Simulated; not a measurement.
**The (100) surface of cubic CsPbBr3 (a phase of room or higher temperature, not the 0 K ground state) in its 1x1 cell (cut with top plane Br + Cs, bottom plane Br + Cs), relaxed from an ideal cut (the real face may reconstruct), outermost plane spacing 3.00 Å in the ideal cut (one of several cuts of this face), with 1 Cs, 1 Br a cell over the bulk's ratio**

Computed with r2SCAN, at the PBE geometry (plane waves to 500 eV, PAW).

Model: 12-atom slab, Br7Cs3Pb2, 12.0 Å thick at the start, 4x4x1 mesh, Fermi-Dirac 0.025 eV, dipole correction, single point; on the structure that PBE left under its start's symmetry; no spin, no spin-orbit, no U.

| Item | Result |
|---|---|
| ionisation potential (bulk valence edge below the top vacuum level) | 4.86 eV |
| gap of the slab on its k-mesh | 2.45 eV |
| highest filled level below the top vacuum level | 5.16 eV |
| cost | roughly 2.1 core-minutes |
